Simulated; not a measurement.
Results of LDA (plane waves, PAW) for spinel ZnAl2O4.

Numerical settings: plane-wave cutoff 520 eV, 8×8×8 k mesh, Fermi–Dirac smearing 0.01 eV, scalar-relativistic PAW data made under PBE.

Cell (measured lattice):

```
Al2ZnO4
1.0
    0.00000     4.04415     4.04415
    4.04415     0.00000     4.04415
    4.04415     4.04415     0.00000
Al Zn O
4 2 8
Cartesian
  3.03311   5.05519   3.03311
  5.05519   3.03311   3.03311
  3.03311   3.03311   5.05519
  5.05519   5.05519   5.05519
  0.00000   0.00000   0.00000
  2.02208   2.02208   2.02208
  4.93823   3.15007   4.93823
  6.96031   5.17214   5.17214
  4.93823   4.93823   3.15007
  5.17214   6.96031   5.17214
  3.15007   3.15007   3.15007
  6.96031   6.96031   6.96031
  3.15007   4.93823   4.93823
  5.17214   5.17214   6.96031
```

Problem. Predict the band gap.

Solution. 
- band gap: 4.01 eV

Note: cell and atoms aren't relaxed at this level (largest force component 0.12 eV/Å, pressure -6.0 GPa).

Computed values are for the static lattice.
